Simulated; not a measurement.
## Several settings converged on GeIr (Pnma, 8 atoms in the cell)

```xyz
8
Lattice="5.5548 0.0000 0.0000 0.0000 3.5745 0.0000 0.0000 0.0000 6.2574" Properties=species:S:1:pos:R:3 pbc="T T T"
Ge     4.4791     2.6809     3.6218
Ge     1.0757     0.8936     2.6356
Ge     3.8531     0.8936     0.4931
Ge     1.7017     2.6809     5.7643
Ir     5.5424     2.6809     1.3107
Ir     0.0124     0.8936     4.9467
Ir     2.7898     0.8936     4.4393
Ir     2.7650     2.6809     1.8180
```

Base method: LDA (PW92), default PAW files made with PBE (plane waves).

Base settings: basis.ecutwfc = 420 eV; kpoints.mp_grid.grid = 3 6 3; hamiltonian.xc = lda; hamiltonian.pseudopotentials = {kind: paw} (the program's default PAW files); scf.occupations.method = fermi_dirac; scf.occupations.width = 0.1 eV.

Core times come from one kind of shared machine, to one figure; runs under 30 s give none.

**Zone-centre phonons against the cutoff**

In this ladder: phonons.method = dfpt.

The mesh stays at the base's, so the ladder's end is converged at best in this setting alone.

Frequencies are those of the unrelaxed cell, without the LO-TO term of polar crystals.

Only quantities that move along the ladder and can be compared are tabulated.

```csv
basis.ecutwfc,highest zone-centre frequency (cm⁻¹),lowest optical frequency (cm⁻¹),core time / last (rough)
210 eV,291.0,69.2,0.1
250 eV,257.6,68.2,0.2
295 eV,257.2,64.9,0.3
420 eV,261.6,65.5,0.4
630 eV,261.7,65.5,1
```

Coarsest basis.ecutwfc that holds the lowest optical frequency within 2 cm⁻¹ of the last step, with all finer ones: 295 eV, at about 0.3 of the last step's time; the step before is off by 2.7 cm⁻¹.

Coarsest basis.ecutwfc that holds the highest zone-centre frequency within 5 cm⁻¹ of the last step, with all finer ones: 250 eV, at about 0.2 of the last step's time; the step before is off by 29 cm⁻¹.

Two neighbours can agree and both be off: 250 eV and 295 eV differ by 0.4 cm⁻¹ in the highest zone-centre frequency, yet both lie over 4 cm⁻¹ from the last step.

**Zone-centre phonons against the mesh**

In this ladder: phonons.method = dfpt.

Frequencies are those of the unrelaxed cell, without the LO-TO term of polar crystals.

Only quantities that move along the ladder and can be compared are tabulated.

```tsv
kpoints.mp_grid.grid	highest zone-centre frequency (cm⁻¹)	lowest optical frequency (cm⁻¹)	core time / last (rough)
2 3 2	257.8	63.3	0.1
3 5 3	253.5	66.3	0.2
4 6 4	260.7	65.9	0.5
6 9 5	258.3	65.9	1
```

Coarsest kpoints.mp_grid.grid that holds the highest zone-centre frequency within 2 cm⁻¹: not settled: the last two steps still differ by 2.4 cm⁻¹, over half the tolerance, so the ladder does not show it.

Coarsest kpoints.mp_grid.grid that holds the lowest optical frequency within 1 cm⁻¹ of the last step, with all finer ones: 3 5 3, at about 0.2 of the last step's time; the step before is off by 2.6 cm⁻¹.

**The force threshold of a relaxation**

On GeIr (Pm, 8 atoms in the cell): one atom moved by 0.15 angstrom.

In this ladder: relax = atoms.

The mesh stays at the base's, so the ladder's end is converged at best in this setting alone.

Only quantities that move along the ladder and can be compared are tabulated.

| relax.f_tol | largest force left (eV/Å) | relaxation steps | core time / last (rough) |
|---|---|---|---|
| 0.2 eV/Å | 0.0148 | 3 | 0.5 |
| 0.05 eV/Å | 0.0147 | 4 | 0.7 |
| 0.02 eV/Å | 0.0148 | 4 | 0.7 |
| 0.001 eV/Å | 0.0001 | 6 | 1 |

The threshold is only an upper bound on the force left: the three looser settings all stop near 0.015 eV/Å, and the tightest takes two more steps than the one before it.

On the base run: the starting cell comes from a database of computed structures (which also holds hypothetical and non-ambient phases and stackings), without a prior relaxation at this level. Its lattice was rescaled by up to half a per cent. Spin polarisation is off. In the base run, with a pressure of about -5 GPa the cell is away from its equilibrium volume at this level. Without a gap this mesh is coarse (it stands for a supercell whose shortest vector is 17 Å).

Keys are those of the program.
